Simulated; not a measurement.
Surface energy of the (11-22) surface of hcp Zr in its 1x1 cell, outermost plane spacing 1.37 Å in the ideal cut, worked from total energies, which count from the potentials' own zero.

Level of theory: PBE (plane waves to 420 eV, PAW).

Set-up: 16 atoms, 9.6 Å thick at the start (thin: gaps and levels are the slab's own); mesh 7x6x1; 0.1 eV smearing; dipole correction on; all atoms relaxed; start symmetry kept, larger cells not searched; no spin, no spin-orbit, no U.

| quantity | value |
|---|---|
| slab, Zr16 | -66934.0025 eV |
| bulk cell, Zr2, on the slab's in-plane mesh | -8367.6703 eV |
| area of one face | 34.138 Å² |

What surface energy follows, as the mean over the slab's two faces?

the slab holds N = 8 bulk cells, so E(slab) − N·E(bulk) = 7.360 eV. Divided by 2A = 68.28 Å² this is 107.8 meV/Å², and with 1 eV/Å² = 16.02 J/m², γ = 1.73 J/m².
